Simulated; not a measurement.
Start of a relaxation of LaB6 (0 0 1) on Si0.5Ge0.5, ordered in pairs of (001) planes (0 0 1) (film strained to the substrate, faces as cut), prepared with a machine-learned potential:

```
CELL_PARAMETERS angstrom
      3.95784     0.00000    -0.00968
      0.00000     3.96328     0.08168
     -1.72117     1.92847    29.06342
ATOMIC_POSITIONS crystal
  Ge 0.03467 0.08170 0.07289
  Ge 0.56058 0.01536 0.12627
  Ge 0.12089 0.91721 0.26947
  Ge 0.64427 0.87864 0.32093
  Ge 0.21879 0.78011 0.46417
  Ge 0.74000 0.71918 0.51780
  Si 0.57854 0.48125 0.17502
  Si 0.18593 0.61428 0.03046
  Si 0.66693 0.34612 0.37006
  Si 0.09861 0.44966 0.22036
  Si 0.94807 0.18921 0.55877
  Si 0.18831 0.31397 0.41542
  La 0.47416 0.51634 0.64302
  B  0.96200 0.03935 0.62009
  B  0.99669 0.98713 0.67559
  La 0.55517 0.40421 0.79466
  B  0.01962 0.65700 0.72050
  B  0.01975 0.25371 0.72105
  B  0.31785 0.95540 0.72052
  B  0.72132 0.95544 0.72100
  B  0.04177 0.92444 0.76582
  B  0.06836 0.88368 0.82362
  La 0.61482 0.28967 0.94615
  B  0.08701 0.55426 0.86836
  B  0.08742 0.15091 0.86893
  B  0.38557 0.85254 0.86891
  B  0.78866 0.85255 0.86845
  B  0.10532 0.82055 0.91384
  B  0.12373 0.76565 0.96933
```

Method: PBE (plane waves to 420 eV, PAW). Spin–orbit coupling is left out; the runs are not spin-polarised. Its k-point mesh 8×8×1, Fermi–Dirac width 0.05 eV.

Held fixed: cell quantities a, b, gamma; free forces relaxed under 0.04 eV/Å.

What does it relax into, and how much energy is released?

The energy falls by 0.957 eV, and the end has space group P1.

```
CELL_PARAMETERS angstrom
      3.95778     0.00042    -0.02233
      0.00039     3.96007     0.17918
     -1.81329     2.63731    29.27653
ATOMIC_POSITIONS crystal
  Ge 0.13183 0.12035 0.07614
  Ge 0.65804 0.06829 0.12778
  Ge 0.22885 0.92716 0.26959
  Ge 0.75420 0.87633 0.32016
  Ge 0.32580 0.73519 0.46197
  Ge 0.85160 0.68310 0.51363
  Si 0.68182 0.52033 0.17581
  Si 0.10903 0.66815 0.02816
  Si 0.77803 0.32831 0.36819
  Si 0.20477 0.47518 0.22156
  Si 0.87749 0.13529 0.56158
  Si 0.30082 0.28317 0.41394
  La 0.42432 0.54683 0.64969
  B  0.91225 0.07309 0.62459
  B  0.93919 0.01705 0.67948
  La 0.49717 0.40168 0.79488
  B  0.96125 0.67168 0.72339
  B  0.96128 0.27470 0.72342
  B  0.26163 0.97375 0.72291
  B  0.66034 0.97369 0.72295
  B  0.98272 0.93023 0.76631
  B  0.01152 0.87312 0.82345
  La 0.57014 0.25655 0.94008
  B  0.03297 0.52867 0.86634
  B  0.03300 0.13169 0.86636
  B  0.33385 0.82966 0.86683
  B  0.73253 0.82963 0.86683
  B  0.05495 0.78633 0.91028
  B  0.08339 0.73030 0.96516
```
